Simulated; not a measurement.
A geometry from early in the relaxation of a constructed model of the (110) surface of bcc Ta, a pseudomorphic layer of Ti in the host's stacking (bottom of the slab: a bare face, its two planes held).

```yaml
crystal:
  lattice:
    - [2.87436, 0.00000, 0.00000]
    - [-0.95812, 2.70998, 0.00000]
    - [0.00000, 0.00000, 31.00000]
  atoms:
    - { symbol: Ta, position: [0.50000, 0.50000, 0.26250] }
    - { symbol: Ta, position: [0.00000, 0.00000, 0.33821] }
    - { symbol: Ta, position: [0.50000, 0.50000, 0.41391] }
    - { symbol: Ta, position: [0.00000, 0.00000, 0.48962] }
    - { symbol: Ta, position: [0.50000, 0.50000, 0.56533] }
    - { symbol: Ta, position: [0.00000, 0.00000, 0.64103] }
    - { symbol: Ti, position: [0.50000, 0.50000, 0.73750] }
```

Model: 7-atom slab, 14.7 Å thick at the start, 14x14x1 mesh, Fermi-Dirac 0.1 eV, dipole correction, one frame; held to the start's symmetry, so lower structures may exist; no spin, no spin-orbit, no U.

Which of the free atoms feel forces over three tenths of the largest in PBE run with an electronic-structure code, and what are they? Held atoms (counted from 1): 1, 2.



```
atom  Fx (eV/Å)    Fy     Fz
----  ---------  ----  -----
Ti7        0.00  0.00  -1.29
Ta6        0.00  0.00   1.05
```
